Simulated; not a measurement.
Start of a relaxation of fcc Au (0 0 1) on zinc-blende InP (0 0 1) (film strained to the substrate, faces as cut), prepared with a machine-learned potential:

```
CELL_PARAMETERS angstrom
      4.21436     0.00000    -0.00024
      0.00000     4.21436    -0.00363
      0.35095     1.72977    28.66765
ATOMIC_POSITIONS crystal
  In 0.96805 0.88281 0.18437
  In 0.47856 0.38783 0.08168
  In 0.95818 0.80907 0.39217
  In 0.46100 0.35313 0.28827
  In 0.46017 0.25976 0.49477
  P  0.97735 0.39987 0.13350
  P  0.55208 0.92016 0.02732
  P  0.95756 0.33137 0.34012
  P  0.46445 0.87261 0.23626
  P  0.94622 0.17053 0.54738
  P  0.45508 0.77683 0.44241
  Au 0.61996 0.41356 0.68093
  Au 0.12233 0.91605 0.68049
  Au 0.12304 0.50175 0.60657
  Au 0.61395 0.94643 0.61070
  Au 0.60830 0.34555 0.82350
  Au 0.10970 0.84546 0.82341
  Au 0.11530 0.37598 0.75202
  Au 0.61627 0.87461 0.75204
  Au 0.57919 0.33279 0.96052
  Au 0.06481 0.87153 0.98383
  Au 0.09357 0.32168 0.89383
  Au 0.60235 0.82811 0.89399
```

Level of theory: PBE (plane waves to 420 eV, PAW). Spin–orbit coupling is left out; the runs are not spin-polarised. Its k-point mesh 7×7×1, Fermi–Dirac width 0.05 eV.

Held fixed: cell quantities a, b, gamma; free forces relaxed under 0.04 eV/Å.

Problem. What does it relax into, and how much energy is released?

Solution. The energy falls by 0.422 eV, and the end has space group P1.

```
CELL_PARAMETERS angstrom
      4.21435     0.00003    -0.00885
      0.00004     4.21423     0.03247
      0.29239     1.97515    28.46526
ATOMIC_POSITIONS crystal
  In 0.03787 0.79017 0.18331
  In 0.54435 0.34201 0.07859
  In 0.02563 0.68072 0.39304
  In 0.53197 0.23563 0.28817
  In 0.52539 0.12566 0.49782
  P  0.04129 0.31714 0.13079
  P  0.54746 0.87173 0.02294
  P  0.02912 0.20813 0.34061
  P  0.53493 0.76295 0.23575
  P  0.02129 0.09789 0.55336
  P  0.52331 0.65313 0.44552
  Au 0.55156 0.52762 0.68207
  Au 0.05056 0.02844 0.68081
  Au 0.05701 0.57539 0.59592
  Au 0.54548 0.06348 0.61412
  Au 0.54749 0.45037 0.82454
  Au 0.04891 0.95308 0.82329
  Au 0.04909 0.49064 0.75271
  Au 0.55071 0.98913 0.75273
  Au 0.54389 0.38272 0.96254
  Au 0.04839 0.86326 0.98118
  Au 0.04586 0.41456 0.89473
  Au 0.54594 0.91362 0.89555
```
